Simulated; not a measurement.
Structure of liquid or glassy (it is in mid-quench) Ti$_{10}$Al$_{12}$O$_{38}$ (periodic cell): The frame is taken from the quench, at a set temperature of 2175 K (mean kinetic temperature of the ramp that ends there 2221 K), run with the CHGNet potential and a short-range wall. O atoms were pushed apart under 1.9 Å during the dynamics, to hinder bonds among them. The volume is set by the preparation, not predicted. It is a model cell: composition and starting density were chosen by hand, and all elements were melted together. The stretch lasted under a few ps.

```xyz
60
Lattice="9.0119 0.0000 0.0000 0.0000 9.0119 0.0000 0.0000 0.0000 9.0119" Properties=species:S:1:pos:R:3 pbc="T T T"
Ti     0.4202     2.6676     4.6030
Ti     5.3362     0.5839     2.1016
Ti     6.7173     4.7511     2.0334
Ti     2.1325     0.9174     2.6586
Ti     2.5638     5.9129     5.3919
Ti     5.7504     3.4087     8.3115
Ti     0.0956     8.5860     8.3442
Ti     6.5237     6.2195     4.4225
Ti     1.8058     5.7433     0.1775
Ti     4.7005     3.5847     3.3380
Al     8.0908     0.0605     5.5519
Al     3.4215     6.7390     2.4848
Al     6.0716     0.3872     8.0107
Al     8.5831     2.3597     0.0561
Al     4.8850     1.2736     5.5157
Al     0.5097     4.2528     6.8737
Al     2.1984     1.0909     6.4573
Al     3.0140     3.4018     0.9086
Al     7.0071     6.3772     7.6420
Al     0.3936     6.7052     3.3047
Al     3.8383     7.7758     7.6187
Al     8.5089     0.4538     2.5193
O      6.4790     5.1369     8.9593
O      8.4105     3.3942     7.7656
O      7.8385     2.9820     1.5455
O      2.9324     0.8796     4.6343
O      3.1262     6.8552     8.8714
O      4.7253     6.4251     3.7203
O      1.6277     5.6761     7.0108
O      5.0271     4.2011     1.6135
O      3.5780     2.1733     2.0811
O      7.7611     5.9857     2.9626
O      8.4030     7.4731     4.7683
O      7.7422     0.9810     8.4413
O      2.0238     8.4783     7.4148
O      1.4043     3.5806     0.2511
O      0.0734     4.3857     4.9531
O      6.0068     2.5044     6.8246
O      5.5549     1.2622     0.5020
O      6.8550     8.8785     2.3627
O      0.3604     0.6716     0.9333
O      3.6221     7.3271     5.8779
O      3.9938     3.4860     8.5130
O      0.3656     6.8686     8.9799
O      3.4463     4.3329     4.6617
O      6.4485     4.2416     3.9257
O      1.8141     2.6996     6.2844
O      0.6761     8.1245     2.6500
O      1.1467     2.5728     2.8931
O      8.1276     1.1785     4.2149
O      6.7747     5.6157     6.1115
O      5.7784     7.6828     8.3900
O      2.0937     6.5283     3.7309
O      6.4480     0.1562     6.1251
O      2.6839     5.2265     2.0078
O      8.1170     7.5936     7.3297
O      3.6821     8.4835     2.3913
O      4.2015     0.8809     6.9947
O      5.3714     1.7732     3.7128
O      0.4397     0.8393     6.1832
```

All values below come from PBE, scalar-relativistic without spin-orbit coupling (plane waves to 420 eV, PAW). Sampling: the zone centre alone; Fermi-Dirac width 0.1 eV; no spin polarisation.

What static pressure (without the ions' kinetic part) does the frame have on this sampling and cutoff?

-0.70 GPa

Which atoms bear the largest forces, and how large is the r.m.s. force component?

O48 (6.23 eV/Å along [0.24, 0.92, -0.31]), Ti3 (5.99 eV/Å along [0.64, -0.53, -0.55]), O47 (5.46 eV/Å along [-0.34, 0.93, -0.15]), Al20 (5.36 eV/Å along [-0.47, -0.35, 0.81]), O44 (4.53 eV/Å along [0.34, -0.54, 0.77]), Ti7 (4.52 eV/Å along [0.87, 0.26, -0.42]), O55 (4.39 eV/Å along [-0.13, -0.34, -0.93]), O58 (4.12 eV/Å along [-0.59, -0.52, 0.62]). The r.m.s. component is 1.70 eV/Å.
